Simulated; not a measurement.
Consider interstitial H in rhombohedral LaAlO3, charge state +1. The step: one H atom jumps by itself; the atom moves 2.41 Å along (0.28, 0.47, 0.07) of the unit cell; the moving atom starts with neighbours Al at 1.98; O at 0.99, O at 1.69 Å and ends with Al at 1.98; O at 0.99, O at 1.69 Å. DFT values are from the program (plane-wave PAW, 420 eV unless said) in a cell of 120 host sites, spin-restricted, static, with no finite-size correction. The charge state is imposed; whether it is stable for some Fermi level was not computed. Sites that were not tried may lie lower. For the PBE band: the check of the saddle point's order was inconclusive.

```json
[
 {"Level": "CHGNet universal potential (has no charge state), its own band", "Forward barrier (eV)": "0.20", "Cost of the band or of the saddle's single point": "-"},
 {"Level": "PBE, the Γ point alone, band relaxed", "Forward barrier (eV)": "0.27", "Cost of the band or of the saddle's single point": "about 2.9 core-hours (a rough figure)"},
 {"Level": "PBE, a 2×2×2 k-point mesh shifted by half a step along c, same geometries", "Forward barrier (eV)": "0.26", "Cost of the band or of the saddle's single point": "around 7 core-minutes (rough)"},
 {"Level": "r2SCAN at 500 eV, the Γ point alone, same geometries", "Forward barrier (eV)": "___", "Cost of the band or of the saddle's single point": "roughly 120 core-seconds"}
]
```

Problem. Some entries are withheld; supply them.

Solution. 
- r2SCAN at 500 eV, the Γ point alone, same geometries, Forward barrier (eV): 0.30

The program is a first-principles code.
